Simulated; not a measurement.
Base system: ZnSiP$_{2}$ in the chalcopyrite structure (space group I-42d, No. 122; a = 5.3064 Å, c = 10.3798 Å). Axes: x, y, z lie along a, b, c of the conventional cell.

All numbers come from LDA (plane waves to 420 eV, PAW, spin-orbit coupling left out).

Perturbation: the cell is stretched by 1.50 % along x with no lateral relaxation; the atoms relax in the strained cell.

Q: Predict the stress tensor and what it implies for the stiffness.

A: Stress of the strained cell less that of the base (GPa, compression positive):
```
  -2.24    0.00    0.00
   0.00   -0.97    0.00
   0.00    0.00   -1.03
```

Then −Δσ_ii/ε with ε = 0.0150 gives secant stiffness values (nonlinear terms included at this strain): C11 ≈ 149 GPa, C12 ≈ 65 GPa and C13 ≈ 69 GPa.

No phonon test of stability was made.

The program is an electronic-structure code.
